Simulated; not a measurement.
Checking a run of the unnamed code on Li (Im-3m, 1 atom in the cell). The aim is a self-consistent single point with DFT, PBE, plane waves, default PAW files.

Cell that was meant: a = 2.9487 Å, b = 2.9487 Å, c = 2.9487 Å, α = 109.47°, β = 109.47°, γ = 109.47°.

Part of the input:

Unnamed-code input:
```yaml
  atoms:
    - { symbol: Li, position: [0.000000, 0.000000, 0.000000] }
basis:
  ecutwfc: 12.5 Ry
kpoints:
  mp_grid:
    grid: [14, 14, 14]
```

Output, abridged:

```
   [... lines left out ...]
Symmetry: 48 space group operations
Space group: Im-3m (ITA 229), of the structure as read, at distance tolerance 2.7e-5 Å
k-points: 104 of 2744
Initial density: superposition of atomic densities (neutral atoms: chi_scale 0, normalization atom), corrected by the library's trained network
Initial wavefunctions: pseudopotential atomic-orbital guess
Eigensolver: davidson
Functional: x = pbe(κ = 0.804, μ = 0.2195149727645171), c = pbe(β = 0.06672455060314922)
SCF iter   1: F=—  HF=-203.923401 eV  |F-HF|=—  |Δ(HF+E_count)|=         —  Δρ=7.02e-3  dr2=2.03e-3  ethr=1.77e-3  ⟨swp⟩=3.0  Hψ=4588  notcnv=0
all-band conjugate gradients solve this SCF's bands
preconditioner: auto → none
SCF iter   2: F=—  HF=-203.892411 eV  |F-HF|=—  |Δ(HF+E_count)|=   3.10e-2  S|Δr|=    0.00e0  Δρ=2.45e-3  dr2=1.88e-4  ethr=6.77e-5  ⟨swp⟩=2.0  Hψ=1995  notcnv=0  defer=33
SCF iter   3: F=—  HF=-203.885965 eV  |F-HF|=—  |Δ(HF+E_count)|=   6.45e-3  S|Δr|=    0.00e0  Δρ=3.67e-4  dr2=1.09e-5  ethr=6.28e-6  ⟨swp⟩=2.0  Hψ=1069  notcnv=0  defer=35
SCF iter   4: F=—  HF=-203.886181 eV  |F-HF|=—  |Δ(HF+E_count)|=   2.16e-4  S|Δr|=    0.00e0  Δρ=1.79e-5  dr2=1.99e-8  ethr=3.33e-9  ⟨swp⟩=3.1  Hψ=2381  notcnv=0
SCF iter   5: F=-203.886181 eV  HF=-203.886181 eV  |F-HF|=2.58e-11  |Δ(HF+E_count)|=   8.13e-9  S|Δr|=    0.00e0  Δρ=7.33e-7  dr2=6.80e-11  ethr=6.63e-10  ⟨swp⟩=1.0  Hψ=1622  notcnv=0
SCF 1 converged in 5 iterations: F = -203.886181 eV  dr2 = 6.80e-11
Stability not checked (fill_not_monotonic)
Free energy (F): -203.886181 eV
Internal energy: -203.886002 eV  (E = F + TS)
E sigma→0 (E₀):  -203.886136 eV
Entropy (-TS):   -0.000179 eV (-0.179 meV/atom)
Fermi energy:    1.127643 eV
--- Forces (eV/Å), atoms counted from 1 ---
  atom   1  Li     0.00000000     0.00000000     0.00000000
--- Stress (GPa, compression-positive) ---
        0.824101      -0.000000      -0.000000
       -0.000000       0.824101       0.000000
        0.000000      -0.000000       0.824101
  P = ⅓ Tr σ = 0.8241 GPa (8.241 kbar)
  The stress holds the Pulay correction. Without it, at fixed plane waves, as pw.x and ABINIT print it: P = -24.5551 GPa
```

Can these results be used? Check the input.

The run is not sound. The fault is a basis or grid far too coarse for these potentials. Far below the cutoff that the potentials were made for, the basis cannot represent the orbitals near the nuclei, and energies, forces and above all the stress go wrong. To fix it, restore the cutoff that the potentials need and check convergence. The run converged in 5 iterations without an error; against the sound input the free energy rises by 798 meV/atom and the pressure goes from 0.40 to 0.82 GPa. At a fixed set of plane waves, without the program's Pulay estimate, the pressure is -24.56 GPa against 0.39 GPa.

An input that runs soundly differs in these lines (not the only fix; some lines may just follow from the change or write a value another way):
```diff
-  ecutwfc: 12.5 Ry
+  ecutwfc: 30.9 Ry
```

With that input, the run converged in 3 iterations: free energy E − TS (on the zero of these files) -204.6839 eV; Fermi level (on the code's own zero) 1.10 eV; pressure 0.40 GPa (DFT, PBE, plane waves, default PAW files).

On the sound input: the starting cell comes from a database of computed structures (which also holds hypothetical and non-ambient phases and stackings), without a prior relaxation at this level. Its lattice was rescaled by a random factor within 2.5 % of one. The unnamed code's pressure includes its estimate of the finite-basis (Pulay) stress.
